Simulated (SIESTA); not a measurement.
# Short convergence ladders for a (110) slab of AlN (cut from a parent of space group no. 216; 8 atoms in the cell)

```yaml
crystal:
  lattice:
    - [4.40190, 0.00000, 0.00000]
    - [0.00000, 3.11261, 0.00000]
    - [0.00000, 0.00000, 18.66889]
  atoms:
    - { symbol: Al, position: [0.00000, 0.75000, 0.45832] }
    - { symbol: Al, position: [0.50000, 0.25000, 0.37495] }
    - { symbol: Al, position: [0.00000, 0.75000, 0.62504] }
    - { symbol: Al, position: [0.50000, 0.25000, 0.54168] }
    - { symbol: N, position: [0.25000, 0.75000, 0.37495] }
    - { symbol: N, position: [0.75000, 0.25000, 0.45832] }
    - { symbol: N, position: [0.25000, 0.75000, 0.54168] }
    - { symbol: N, position: [0.75000, 0.25000, 0.62504] }
```

Base method: GGA PBEsol, numerical atomic orbitals DZP, PseudoDojo PBEsol standard norm-conserving potentials (rewritten from UPF to PSML) run with SIESTA 5.4.2.

Base settings: XC.functional = GGA; XC.authors = PBEsol; potentials = PseudoDojo PBEsol standard; PAO.BasisSize = DZP; PAO.EnergyShift = 0.01 Ry; MeshCutoff = 300 Ry; kgrid.MonkhorstPack = 3 4 1; OccupationFunction = FD; ElectronicTemperature = 580.23 K; MaxSCFIterations = 150.

Core times come from one kind of shared machine, to one figure; runs under 30 s give none.

**The vacuum**

The mesh stays at the base's, so the ladder's end is converged at best in this setting alone.

Only quantities that move along the ladder and can be compared are tabulated; forces are left out, as grid noise moves with the cell; the gap is left out on so coarse a mesh.

```csv
vacuum between outermost atoms (Å),free energy less the last step's (meV/atom)
3.0,-118.10
4.0,-25.73
5.0,-7.33
6.0,-1.97
7.0,-0.23
8.0,-0.04
10.0,-0.01
12.0,-0.01
14.0,-0.01
17.0,0.00
20.0,-0.01
25.0,-0.01
30.0,0.00
```

Smallest vacuum between outermost atoms (Å) that holds the free energy within 5 meV/atom of the last step, with all finer ones: 6.0; the step before is off by 7.3 meV/atom.

**The k-point mesh**

Only quantities that move along the ladder and can be compared are tabulated.

| kgrid.MonkhorstPack | free energy less the last step's (meV/atom) | largest difference of a force vector from the last step's (eV/Å) | gap on the mesh (eV) | core time / last (rough) |
|---|---|---|---|---|
| 2 2 1 | 142.00 | 0.317 | 1.127 | 0.3 |
| 2 3 1 | 23.20 | 0.127 | 1.250 | 0.4 |
| 3 4 1 | 6.10 | 0.032 | 1.230 | 0.6 |
| 4 5 1 | 1.45 | 0.013 | 1.273 | 0.5 |
| 4 6 1 | 0.77 | 0.008 | 1.238 | 0.6 |
| 5 7 1 | 0.26 | 0.004 | 1.253 | 0.4 |
| 6 8 1 | 0.09 | 0.001 | 1.237 | 0.5 |
| 7 9 1 | 0.03 | 0.001 | 1.245 | 0.5 |
| 8 11 1 | 0.01 | 0.000 | 1.241 | 0.6 |
| 9 12 1 | 0.00 | 0.000 | 1.238 | 0.7 |
| 10 14 1 | 0.00 | 0.000 | 1.238 | 0.7 |
| 12 17 1 | 0.00 | 0.000 | 1.235 | 0.7 |
| 14 20 1 | 0.00 | 0.000 | 1.237 | 1 |

Coarsest kgrid.MonkhorstPack that holds the forces within 0.01 eV/Å of the last step, with all finer ones: 4 6 1; the step before is off by 0.013 eV/Å.

Coarsest kgrid.MonkhorstPack that holds the free energy within 2 meV/atom of the last step, with all finer ones: 4 5 1; the step before is off by 6.1 meV/atom.

The gap on the mesh jumps up and down from mesh to mesh; it is no smooth measure of convergence.

On the base run: the starting cell has typed, rounded lattice constants, without a prior relaxation at this level. The slab is cut from that crystal, and its faces are unrelaxed. Its lattice was rescaled by up to half a per cent. Spin polarisation is off, though cut faces can carry moments; a gap of a slab can lie between surface states. Values carry the incompleteness of an atom-centred basis. In the base run, forces exceed 1 eV/Å.
